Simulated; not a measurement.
We consider GaAsO₄ (P3₁21, No. 152), described by r²SCAN (plane waves, PAW).

Settings: plane-wave cutoff 500 eV, 12×12×4 k mesh (along the axes of the cell as run), Fermi–Dirac smearing 0.05 eV, scalar-relativistic PAW data made under PBE.

Computed at the level's own relaxed cell.

Task: What does this level give for the equilibrium volume per atom, lattice parameter a, c axis length and band gap?

Result: 
equilibrium volume per atom: 13.76 Å³/atom
lattice parameter a: 5.000 Å
c axis length: 11.438 Å
band gap: 4.13 eV (on the SCF k mesh)

Note: the relaxation could not lower the start's symmetry, so the cell can be a saddle point above a distorted one.

Spin–orbit coupling is not included.

It cost roughly 21 core-minutes of CPU time.
